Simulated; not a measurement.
Start of a relaxation of tetragonal HfO2 with two In and one O vacancy, 48 sites, prepared with a machine-learned potential:

```
CELL_PARAMETERS angstrom
      7.20873     7.20873     0.00000
     -7.20873     7.20873     0.00000
      0.00000     0.00000     5.26406
ATOMIC_POSITIONS crystal
  In 0.24210 0.49210 0.51230
  In 0.50790 0.75790 0.51230
  Hf 0.24586 0.00201 0.49858
  Hf 0.50414 0.24799 0.49858
  Hf 0.75201 0.49586 0.49858
  Hf 0.99799 0.75414 0.49858
  Hf 0.74977 0.99977 0.50056
  Hf 0.00023 0.25023 0.50056
  Hf 0.00470 0.50213 0.00591
  Hf 0.24074 0.75926 0.97592
  Hf 0.99773 0.00227 0.00404
  Hf 0.25212 0.25470 0.00591
  Hf 0.50926 0.49074 0.97592
  Hf 0.74530 0.74788 0.00591
  Hf 0.49787 0.99530 0.00591
  Hf 0.75227 0.24773 0.00404
  O  0.11802 0.36802 0.29118
  O  0.12500 0.87500 0.29524
  O  0.37500 0.12500 0.31301
  O  0.62499 0.37501 0.29524
  O  0.87500 0.62500 0.31301
  O  0.63198 0.88198 0.29118
  O  0.87500 0.12500 0.30436
  O  0.12327 0.37327 0.80576
  O  0.37500 0.62500 0.84544
  O  0.11713 0.88287 0.78914
  O  0.37500 0.12500 0.81953
  O  0.63287 0.36713 0.78914
  O  0.87500 0.62500 0.81953
  O  0.62673 0.87673 0.80576
  O  0.87500 0.12500 0.80620
  O  0.13912 0.62339 0.19796
  O  0.37661 0.86088 0.19796
  O  0.12873 0.12133 0.18638
  O  0.37340 0.38912 0.19796
  O  0.61088 0.62660 0.19796
  O  0.87867 0.87127 0.18638
  O  0.62127 0.12867 0.18638
  O  0.87133 0.37873 0.18638
  O  0.12177 0.63405 0.70465
  O  0.36595 0.87823 0.70465
  O  0.12625 0.12850 0.68750
  O  0.38405 0.37177 0.70465
  O  0.62823 0.61595 0.70465
  O  0.87150 0.87375 0.68750
  O  0.62375 0.12150 0.68750
  O  0.87850 0.37625 0.68750
```

Method: PBE (plane waves to 420 eV, PAW). Spin–orbit coupling is left out. Its k-point mesh 2×2×4, Fermi–Dirac width 0.01 eV.

Held fixed: nothing of the cell; free forces relaxed under 0.03 eV/Å.

Problem. What does it relax into, and how much energy is released?

Solution. The energy falls by 0.165 eV, and the end has space group Cmm2, which the start had and the run cannot lower.

```
CELL_PARAMETERS angstrom
      7.31973     7.12664     0.00000
     -7.31973     7.12664     0.00000
      0.00000     0.00000     5.27880
ATOMIC_POSITIONS crystal
  In 0.24540 0.49540 0.51065
  In 0.50460 0.75460 0.51065
  Hf 0.24332 0.00596 0.50539
  Hf 0.50668 0.24404 0.50539
  Hf 0.75596 0.49332 0.50539
  Hf 0.99404 0.75668 0.50539
  Hf 0.74848 0.99848 0.50447
  Hf 0.00152 0.25152 0.50447
  Hf 0.00728 0.50243 0.00322
  Hf 0.24249 0.75751 0.96132
  Hf 0.99710 0.00290 0.00837
  Hf 0.25243 0.25728 0.00322
  Hf 0.50751 0.49249 0.96132
  Hf 0.74272 0.74757 0.00322
  Hf 0.49757 0.99272 0.00322
  Hf 0.75290 0.24710 0.00837
  O  0.11987 0.36987 0.29496
  O  0.12492 0.87508 0.29867
  O  0.37500 0.12500 0.31246
  O  0.62508 0.37492 0.29867
  O  0.87500 0.62500 0.31246
  O  0.63013 0.88013 0.29496
  O  0.87500 0.12500 0.30880
  O  0.12432 0.37432 0.80846
  O  0.37500 0.62500 0.78246
  O  0.11722 0.88278 0.79585
  O  0.37500 0.12500 0.82261
  O  0.63278 0.36722 0.79585
  O  0.87500 0.62500 0.82261
  O  0.62568 0.87568 0.80846
  O  0.87500 0.12500 0.81332
  O  0.15087 0.61995 0.18886
  O  0.38005 0.84913 0.18886
  O  0.12774 0.12365 0.19678
  O  0.36995 0.40087 0.18886
  O  0.59913 0.63005 0.18886
  O  0.87635 0.87226 0.19678
  O  0.62226 0.12635 0.19678
  O  0.87365 0.37774 0.19678
  O  0.11778 0.63238 0.69639
  O  0.36762 0.88222 0.69639
  O  0.12545 0.12984 0.69762
  O  0.38238 0.36778 0.69639
  O  0.63222 0.61762 0.69639
  O  0.87016 0.87455 0.69762
  O  0.62455 0.12016 0.69762
  O  0.87984 0.37545 0.69762
```
